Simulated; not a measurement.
Cell and atoms of amorphous IGZO (In15Ga15Zn15O60):

```
GaInZnO4
1.0
   11.12156    -0.21372     0.01594
   -0.21372    11.08600     0.06921
    0.01594     0.06921    11.04855
In Ga Zn O
15 15 15 60
Cartesian
  2.72173   4.64152   7.90165
  5.46021   1.72018   2.80799
  8.92533   2.16626   2.10469
  2.06519   9.77084   9.62425
 -0.16339  10.95713   1.85121
  5.87865   7.48482   3.84846
  0.37733   2.58679   6.85893
  3.06133   0.96340   0.59840
  2.13235   0.50988   4.79861
  8.38269   3.36727   5.51263
  3.88253   9.72814   6.46075
  0.30426   2.46000  10.72040
  3.64079   4.75062   4.66569
  1.37486   3.08914   3.00571
  7.23224   8.95538   6.55149
  5.56965   3.46310   7.19337
  9.85452   7.84299   9.91041
  3.95304   7.33736   0.85358
  3.72364   3.98866   1.15256
  0.31096   5.71438   5.06965
  6.36814   0.65750   5.65590
  5.65804   5.72712  10.27595
  5.13600   6.58837   7.20113
  6.72609   4.65771   2.45756
  2.95415   9.37124   2.78480
  8.66853   4.96982  10.87205
  8.96401   2.67344   8.84073
  8.91563   6.51159   4.07175
  9.72671  -0.01172   5.28236
  7.98064  10.29865   2.99151
  1.65521   6.64950  10.65317
  9.88732  10.58005   8.72630
 10.73746   5.17417   8.29471
  7.85708   5.73499   7.96056
  7.97050   7.80619   1.37763
  5.64151  10.16843   1.22502
  3.24327   1.59474   8.20900
  0.63175   8.77945   4.49089
  2.00794   7.34956   7.33966
  5.66401   0.46350   8.99254
  6.22062   2.86850  10.46573
  8.25922   0.10351  10.72956
  6.77145   8.59575   9.76411
 10.94837   7.63337   1.86747
 10.44161   8.29864   7.11673
  7.99264   3.82347   1.15174
  3.87914   3.50656   6.40674
  9.57474   6.80136   8.27847
  1.75690   0.95277   2.64733
  6.63433   7.55177   8.10222
  0.06665  10.48609   5.25651
 10.41622   1.43385   8.69348
 10.02000   3.94167   9.97405
  7.63066   1.72750   9.66306
  0.61360   4.69560   6.68412
  7.81560   7.63854   4.99262
  2.24769   2.95090   0.48945
 10.66922   6.97676   3.66821
  5.10064   2.46221   8.71664
  9.76040   0.88211   0.53331
  3.93860  10.70503   1.91903
  9.14671   9.81276   6.95569
  3.11456   8.69536   8.08899
  6.67796   8.95811   2.45348
  6.80088   2.30103   6.35561
  3.65291   3.33651   2.96554
  4.50303   5.61104   8.82314
  8.42323   6.82202  10.86295
  8.70518   9.38480   9.89537
  5.79368  10.62514   7.22241
  2.91897   0.34696   6.76783
  5.43909   5.43490   3.75425
  7.20536   0.57923   1.95831
  7.23690   3.06679   3.51382
  1.65314   5.08539   3.93681
 -0.11914   7.21378   0.09710
  3.03487   5.70177   0.68572
  7.74014   6.25341   2.64299
 10.85216   3.01056   1.77315
  1.09127   9.23132   2.50718
  3.42711   6.19245   6.39204
  4.04782   7.85977   2.64134
  6.35551   5.12770   6.75656
  2.69571   9.56890   4.64482
  0.10151   9.26748   8.86751
  5.27471   8.16157   5.82577
  2.61394   8.35818   0.08536
  1.43949   6.08168   8.82506
  0.56606   7.44287   6.02216
  9.32878   9.17967   2.02075
  9.69072   1.73124   5.92331
  5.62678   7.44440  11.00692
  1.75422   2.84183   8.53255
  3.69651   0.27511   9.67861
  9.67665   0.43511   3.32294
  8.94057   3.97308   7.52174
  4.90788   2.19271   0.80661
  7.54475  10.63372   4.94633
  5.48806   4.72764   0.90604
  1.38962   2.41230   5.04429
  9.56949   4.92467   4.80638
  7.14743   4.73018   9.67213
  6.24420  10.36720  10.44562
  1.18524   0.28505  10.93544
  4.94920   0.70924   4.51255
```

Methods: PBE, scalar-relativistic without spin-orbit coupling; r2SCAN, scalar-relativistic without spin-orbit coupling. Neutral PBE cell, which sets geometry, pressure and energy: sampling: a 2×2×2 Γ-centred mesh; Fermi-Dirac width 0.02 eV; no spin polarisation.

It comes from a melt-quench run on a machine-learned potential (CHGNet), relaxed afterwards by DFT. O atoms were pushed apart under 1.9 Å during the dynamics, to hinder bonds among them. The hot cell started wider than the set density and was brought back towards it in steps. It is the lowest in DFT energy of 4 quenches. It is a model cell: composition and starting density were chosen by hand, and all elements were melted together. No dispersion term was used. A short ab initio anneal came between quench and relaxation. Its density started from a set value of 5.71 and ended at 5.74 g/cm³. The quench (nominally 84 K/ps over its main leg) was far faster than any real one, so the model tends to hold more defects than a real film. One small periodic cell is one sample of the glass; other quenches scatter about these values. Volume and shape were free in the relaxation.

Problem. Give the pressure, the energy against reference phases and the spacing of the highest filled and lowest empty levels.

Solution. 
```yaml
Pressure on a 2×2×2 Γ-centred mesh: 0.09 GPa
Largest force and stress component on that mesh (the relaxation ran on the zone centre alone): 0.05 eV/Å and 0.1 GPa
Energy relative to spinel ZnGa2O4 + bixbyite In2O3 + wurtzite ZnO (lowest mix at this level among the phases computed, not always the ambient ones): 0.159 eV/atom
Level gap on a 2×2×2 Γ-centred mesh (PBE): 0.79 eV
Level gap at the zone centre (PBE): 0.77 eV
Level gap at the zone centre (r2SCAN): 1.24 eV
Distance between the nearest levels spread over more than a fifth of the atoms or a third of the atoms of their main element (six at least) (PBE, zone centre): 0.85 eV
```

Problem. At PBE and the zone centre, how localised are the states just below and above the Fermi level (participation number: the atoms over which a state spreads)?

Solution. The highest filled state is spread over 7.9 atoms' worth, largest on O76, with weights by element (charge in smoothed Voronoi cells) O 0.83, Zn 0.14, Ga 0.02. The lowest empty state is spread over 94.1 atoms' worth, largest on In12, with weights by element (charge in smoothed Voronoi cells) O 0.51, In 0.22, Zn 0.14.

At PBE the levels at the filled edge of the gap are localised (band-tail or defect states).

Cut-offs for bonds: In-In 3.12 Å, In-Ga 2.90 Å, In-Zn 2.90 Å, In-O 2.76 Å, Ga-Ga 2.68 Å, Ga-Zn 2.68 Å, Ga-O 2.34 Å, Zn-Zn 2.68 Å, Zn-O 2.38 Å, O-O 1.58 Å. Two cations that share two anions don't count as bonded, nor two that share one unless they lie closer than In-In 3.04 Å, In-Ga 2.82 Å, In-Zn 2.82 Å, Ga-Ga 2.61 Å, Ga-Zn 2.61 Å, Zn-Zn 2.61 Å.

Added carriers, by PBE, scalar-relativistic without spin-orbit coupling on the zone centre alone. Charged cells keep the cell fixed and stand in a uniform background, with no image correction, at a width of 0.01 eV; where the count is odd the moment is locked at 1 μB, unless the neutral cell bore moments. Each starts from the undistorted neutral geometry alone. PBE's self-interaction favours spread-out carriers, so it can miss traps that a hybrid finds.

Problem. What happens at PBE when the cell takes an extra electron and the atoms relax?

Solution. Relaxation lowers the charged cell by 0.00 eV. The largest moves are O105 0.01 Å, O75 0.01 Å, O93 0.01 Å, In10 0.01 Å. The level that holds the added charge spreads over 94.1 atoms' worth, most on In12 (weight 0.02): a carrier spread over the cell. No bond crosses its cut-off with a change of over 0.15 Å (metal-metal contacts aside). Made neutral again at that geometry, the cell lies +0.00 eV from the neutral start.

Problem. What happens at PBE when the cell takes a hole and the atoms relax?

Solution. Relaxation lowers the charged cell by 0.08 eV. The largest moves are O68 0.17 Å, O76 0.13 Å, O63 0.13 Å, O46 0.10 Å. The level that was emptied spreads over 13.8 atoms' worth, most on O76 (weight 0.17): a partly localised carrier. No bond crosses its cut-off with a change of over 0.15 Å (metal-metal contacts aside). Made neutral again at that geometry, the cell lies +0.13 eV from the neutral start (a closed shell was imposed there, with levels 0.38 eV apart, so this is an upper bound).
